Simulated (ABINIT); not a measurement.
**Convergence study of the plane-wave cutoff for Zr (P-3m1, 2 atoms in the cell)**

```xyz
2
Lattice="1.6231 -2.8112 0.0000 1.6231 2.8112 0.0000 0.0000 0.0000 5.1757" Properties=species:S:1:pos:R:3 pbc="T T T"
Zr     1.6231     0.9371     1.3439
Zr     1.6231    -0.9371     3.8818
```

Level of theory: PBE, norm-conserving pseudopotentials (PseudoDojo nc-sr-05 PBE standard) (plane waves; ABINIT).

Base settings: pseudos = [Zr.upf]; ecut = 898 eV; occopt = 7; tsmear = 0.1 eV; ngkpt = 4 4 3; nshiftk = 1; shiftk = 0 0 0; potentials = PseudoDojo nc-sr-05 PBE standard; nband = 17; kptopt = 2.

The mesh stays at the base's, so the ladder's end is converged at best in this setting alone.

Only quantities that move along the ladder and can be compared are tabulated.

The count of work is k-points × plane waves × bands × iterations; it is no time. Core times come from one kind of shared machine, to one figure; runs under 30 s give none.

The starting cell has typed, rounded lattice constants, without a prior relaxation at this level. Its lattice was rescaled by up to half a per cent. One atom was moved a little off its site on purpose. Without a gap this mesh is coarse (it stands for a supercell whose shortest vector is 13 Å).

Steps (ecut): 327 eV; 354 eV; 408 eV; 435 eV; 490 eV; 626 eV; 816 eV; 898 eV; 1088 eV; 1361 eV; 2150 eV.

Question: What is the coarsest ecut that holds the pressure within 0.1 GPa of the last step, with all finer ones?

Answer: 898 eV, at 0.27 of the last step's count of work and about 0.2 of the last step's time; the step before is off by 0.24 GPa.

Question: What is the coarsest ecut that holds the forces within 0.005 eV/Å of the last step, with all finer ones?

Answer: 435 eV, at 0.092 of the last step's count of work; the step before is off by 0.011 eV/Å.

Question: What is the coarsest ecut that holds the free energy within 2 meV/atom of the last step, with all finer ones?

Answer: 898 eV, at 0.27 of the last step's count of work and about 0.2 of the last step's time; the step before is off by 3.4 meV/atom.

```tsv
ecut	free energy less the last step's (meV/atom)	pressure (GPa)	largest difference of a force vector from the last step's (eV/Å)	count of work / last	core time / last (rough)
327 eV	5419.07	-71.83	0.002	0.060	–
354 eV	4254.01	-64.54	0.023	0.067	–
408 eV	2454.17	-48.19	0.011	0.076	–
435 eV	1827.32	-40.38	0.003	0.092	–
490 eV	948.04	-26.22	0.003	0.100	–
626 eV	136.51	-6.16	0.000	0.16	0.2
816 eV	3.38	-0.13	0.000	0.23	0.2
898 eV	1.16	0.10	0.000	0.27	0.2
1088 eV	0.74	0.11	0.000	0.36	0.4
1361 eV	0.49	0.12	0.000	0.50	0.5
2150 eV	0.00	0.12	0.000	1.0	1
```

At the lowest cutoff the pressure lies 71.9 GPa under the last step's, the usual sign of Pulay stress in an incomplete plane-wave basis.
